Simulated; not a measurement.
A computed series for Mg2Ge: carrier doping

Base system: Mg2Ge in the anti-fluorite structure (space group Fm-3m, No. 225; a = 6.3671 Å).

Carriers are added at fixed cell with a uniform background; the Fermi–Dirac width is that of 300 K.

Calculations: r2SCAN (PAW; 500 eV plane waves; scalar-relativistic without spin-orbit coupling).

Notes on the quantities. Fermi level from band edge: Fermi level relative to the doped band's edge (positive inside the band; to 0.05 eV).

```csv
change,Fermi level from band edge,gap between the host's bands
undoped,–,0.44 eV
electrons 1.5×10^21 cm⁻³,+0.55 eV,0.42 eV
electrons 2.0×10^21 cm⁻³,+0.65 eV,0.42 eV
electrons 1.0×10^22 cm⁻³,+1.45 eV,0.30 eV
holes 1.5×10^21 cm⁻³,+0.30 eV,0.50 eV
holes 2.0×10^21 cm⁻³,+0.35 eV,0.51 eV
holes 1.0×10^22 cm⁻³,+0.80 eV,0.80 eV
```

Carriers are added with a uniform compensating background; total energy and stress of such cells depend on the potential's zero and are not compared; many-body gap narrowing is missing at this level. Stability against distortions was not tested.
